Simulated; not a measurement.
Consider BeS in the zinc blende structure (space group F-43m, No. 216; a = 4.838 Å). Axes: x, y, z lie along the cube axes.

The values are results of PBEsol/PAW, without spin-orbit coupling, not measurements.

For the base:

* **Electron mass**: 0.80 mₑ along k, 0.28 mₑ across (at X)
* **Valence-band top at Γ**: 0.00, 0.00, 0.00 eV

Perturbation: biaxial strain +0.76 %, plane normal [001], relaxed out of plane (Cartesian); in-plane vectors clamped, the third vector and the atoms free.

Task: Estimate the effect on the out-of-plane strain, electron mass and valence-band top at Γ.

Result: The out-of-plane strain amounts to -0.62 %; the electron mass changes from 0.80 mₑ along k, 0.28 mₑ across (at X) to 0.79 mₑ along k, 0.29 mₑ across (at X); the valence-band top at Γ (three highest levels, from the VBM) becomes 0.00, -0.07, -0.07 eV (base: 0.00, 0.00, 0.00 eV).

The levels and masses belong to the bands next to the band gap. Masses are band curvatures over ±0.01 Å⁻¹ around the edge. Along k means along the line from Γ to the band edge. No phonon test of stability was made.
